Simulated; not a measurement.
## C, response to strain

Take C in the diamond structure (space group Fd-3m, No. 227; a = 3.5716 Å) as the base. Axes: x, y, z lie along the cube axes.

Strains are applied to the cell and any free atomic positions relax.

Calculations: PBE, PAW, 420 eV (spin-orbit coupling left out).

Candidates:
(a) uniaxial strain ε_zz = +1.50 %
(b) uniaxial strain ε_zz = +0.50 %
(c) uniaxial strain ε_zz = −2.00 %

Notes on the quantities. energy relative to the base: free energy F.

### Question
Order them by energy relative to the base, highest first.

### Answer
(c) uniaxial strain ε_zz = −2.00 % (+7.6 meV/atom), (a) uniaxial strain ε_zz = +1.50 % (+4.1 meV/atom), (b) uniaxial strain ε_zz = +0.50 % (+0.5 meV/atom)

Stability against distortions was not tested.
